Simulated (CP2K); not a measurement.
**A self-consistent single point of a (001) slab of Ta5Sb4 (cut from a parent of space group no. 2; 9 atoms in the cell) with CP2K**

Level of theory: CP2K with PBE, GPW, DZVP-MOLOPT-SR-GTH basis, GTH-PBE potentials (GTH_POTENTIALS).

This input was run:

```
&GLOBAL
  PROJECT run
  RUN_TYPE ENERGY_FORCE
  PRINT_LEVEL LOW
&END GLOBAL
&FORCE_EVAL
  METHOD Quickstep
  STRESS_TENSOR ANALYTICAL
  &DFT
    BASIS_SET_FILE_NAME BASIS_MOLOPT
    POTENTIAL_FILE_NAME GTH_POTENTIALS
    &QS
      METHOD GPW
      EPS_DEFAULT 1E-10
    &END QS
    &MGRID
      CUTOFF 500
      REL_CUTOFF 50
      NGRIDS 5
    &END MGRID
    &SCF
      SCF_GUESS ATOMIC
      EPS_SCF 1E-6
      MAX_SCF 100
      ADDED_MOS 14
      &DIAGONALIZATION
        ALGORITHM STANDARD
      &END DIAGONALIZATION
      &MIXING
        METHOD BROYDEN_MIXING
        ALPHA 0.3
        NBUFFER 12
      &END MIXING
      &SMEAR ON
        METHOD FERMI_DIRAC
        ELECTRONIC_TEMPERATURE [K] 1160.45
      &END SMEAR
    &END SCF
    &KPOINTS
      SCHEME MONKHORST-PACK 7 3 1
    &END KPOINTS
    &XC
      &XC_FUNCTIONAL PBE
      &END XC_FUNCTIONAL
    &END XC
    &PRINT
      &MO
        EIGENVALUES T
        OCCUPATION_NUMBERS T
        NDIGITS 8
        FILENAME mo
        &EACH
          QS_SCF 0
        &END EACH
        ADD_LAST NUMERIC
      &END MO
      &MULLIKEN OFF
      &END MULLIKEN
    &END PRINT
  &END DFT
  &SUBSYS
    &CELL
      A 3.52913200 0.00000000 0.00000000
      B 1.76261800 7.23186500 0.00000000
      C 0.00000000 0.00000000 17.06060000
      PERIODIC XYZ
    &END CELL
    &COORD
      SCALED
      Ta       0.99021300     0.68492700     0.54623500
      Ta       0.67686500     0.31407800     0.59822000
      Ta       0.80455000     0.05998700     0.43752900
      Ta       0.86252800     0.93901700     0.70692700
      Ta       0.33353900     0.99950200     0.57222500
      Sb       0.16029500     0.34716000     0.46923300
      Sb       0.50678300     0.65184500     0.67522200
      Sb       0.71365900     0.24052800     0.29307300
      Sb       0.45381800     0.75871500     0.42335000
    &END COORD
    &KIND Ta
      BASIS_SET DZVP-MOLOPT-SR-GTH
      POTENTIAL GTH-PBE-q13
    &END KIND
    &KIND Sb
      BASIS_SET DZVP-MOLOPT-SR-GTH
      POTENTIAL GTH-PBE-q5
    &END KIND
  &END SUBSYS
  &PRINT
    &FORCES ON
    &END FORCES
    &STRESS_TENSOR ON
    &END STRESS_TENSOR
  &END PRINT
&END FORCE_EVAL
```

Output (repeated stretches shortened):

```
 GLOBAL| Method name                                                        CP2K
 GLOBAL| Project name                                                        run
 GLOBAL| Run type                                                   ENERGY_FORCE

 TOTAL NUMBERS AND MAXIMUM NUMBERS

  Total number of            - Atomic kinds:                                   2
                             - Atoms:                                          9
                             - Shell sets:                                     9
                             - Shells:                                        60
                             - Primitive Cartesian functions:                 50
                             - Cartesian basis functions:                    211
                             - Spherical basis functions:                    182

  Maximum angular momentum of- Orbital basis functions:                        3
                             - Local part of the GTH pseudopotential:          2
                             - Non-local part of the GTH pseudopotential:      4

 SCF PARAMETERS         Density guess:                                    ATOMIC
                        max_scf:                                             100
                        max_diis:                                              4
                        eps_scf:                                        1.00E-06
                        eps_diis:                                       1.00E-01
                        eps_eigval:                                     1.00E-05
                        level_shift [a.u.]:                             0.000000
                        added MOs                                        14    0
                        Mixing method:                            BROYDEN_MIXING
                                                charge density mixing in g-space
                        Smear method:                                FERMI_DIRAC
                        Electronic temperature [K]:                       1160.5
                        Electronic temperature [a.u.]:                  3.67E-03
                        Accuracy threshold:                             1.00E-10
                        No outer SCF

 Extrapolation method: initial_guess

 Number of electrons:                                                         85
 Number of occupied orbitals:                                                 43
 Number of molecular orbitals:                                                57

 Number of orbital functions:                                                182
 Number of independent orbital functions:                                    182

 SCF WAVEFUNCTION OPTIMIZATION

  Step     Update method      Time    Convergence         Total energy    Change
     1 NoMix/Diag. 0.30E+00      -     1.65464810      -315.0111273169 -3.15E+02
     2 Broy./Diag. 0.30E+00      -     0.53049298      -314.4629289426  5.48E-01
     3 Broy./Diag. 0.30E+00      -     0.47890349      -314.3268056204  1.36E-01
     4 Broy./Diag. 0.30E+00      -     0.17491355      -314.0834906241  2.43E-01
     5 Broy./Diag. 0.30E+00      -     0.08149429      -313.1386255951  9.45E-01
     6 Broy./Diag. 0.30E+00      -     0.02515334      -312.9959737570  1.43E-01
     7 Broy./Diag. 0.30E+00      -     0.01441682      -313.0392982565 -4.33E-02
   [... 15 lines left out ...]
    23 Broy./Diag. 0.30E+00      -     0.00000530      -313.1237388591 -2.21E-05
    24 Broy./Diag. 0.30E+00      -     0.00000398      -313.1237521040 -1.32E-05
    25 Broy./Diag. 0.30E+00      -     0.00000298      -313.1237564072 -4.30E-06
    26 Broy./Diag. 0.30E+00      -     0.00000160      -313.1237388292  1.76E-05
    27 Broy./Diag. 0.30E+00      -     0.00000096      -313.1237333851  5.44E-06

  *** SCF run converged in    27 steps ***

  Electronic density on regular grids:        -85.0000000000       -0.0000000000
  Core density on regular grids:               84.9999999858       -0.0000000142
  Total charge density on r-space grids:       -0.0000000143
  Total charge density g-space grids:          -0.0000000143

  Overlap energy of the core charge distribution:               0.00000001105740
  Self energy of the core charge distribution:               -481.21285666080195
  Core Hamiltonian energy:                                    102.58311222087092
  Hartree energy:                                             105.25676374159214
  Exchange-correlation energy:                                -39.74043515152899
  Electronic entropic energy:                                  -0.01031754413409
  Fermi energy:                                                 0.07523952942499

  Total energy:                                              -313.12373338505535
  Total energy (extrapolated to T->0):                       -313.11857461298831

 ENERGY| Total FORCE_EVAL ( QS ) energy [hartree]           -313.123733718905612

 FORCES| Atomic forces [hartree/bohr]
 FORCES|   Atom     x               y               z               |f|
 FORCES|      1  3.31314285E-04 -9.77693430E-03  1.39318514E-02   1.70233574E-02
 FORCES|      2 -7.83266340E-04 -2.39628139E-02  7.35977924E-03   2.50797988E-02
 FORCES|      3 -5.87222520E-04  2.95997746E-03  5.18987587E-04   3.06196750E-03
 FORCES|      4  4.63506383E-04  3.39783078E-02 -5.01206526E-02   6.05542736E-02
 FORCES|      5  3.25761379E-04  6.96809967E-03  2.90861576E-02   2.99109528E-02
 FORCES|      6  3.79171383E-04  7.34183354E-03 -1.01064480E-02   1.24974630E-02
 FORCES|      7 -2.85333583E-04 -1.57456010E-02  2.24874603E-02   2.74534376E-02
 FORCES|      8 -4.60099805E-05 -1.10963359E-03  8.22951962E-03   8.30411927E-03
 FORCES|      9  2.03094645E-04 -6.54428002E-04 -2.13848450E-02   2.13958202E-02
 FORCES| Sum     1.01565273E-06 -1.19234388E-06  1.81014798E-06
 FORCES| Total atomic force                                       2.39371471E-06

 STRESS| Analytical stress tensor [bar]
 STRESS|                        x                   y                   z
 STRESS|      x       -5.47975669286E+03  -1.36587617370E+01   9.01290664361E+01
 STRESS|      y       -1.36587617370E+01  -3.31495188315E+03   5.93306647259E+03
 STRESS|      z        9.01290664361E+01   5.93306647259E+03  -8.96388381498E+03
 STRESS| 1/3 Trace                                            -5.91953079700E+03
```

The run converged in 27 iterations.

The starting cell comes from a database of computed structures (which also holds hypothetical and non-ambient phases and stackings), without a prior relaxation at this level. The slab is cut from that crystal, and its faces are unrelaxed. Its lattice was rescaled in the plane by a random factor within 2.5 % of one. Spin polarisation is off. The two faces of this cut differ, and no dipole correction was used. Values carry the incompleteness of an atom-centred basis. Forces in this geometry exceed 1 eV/Å.

Cost on one core of a shared machine: roughly 2 min.
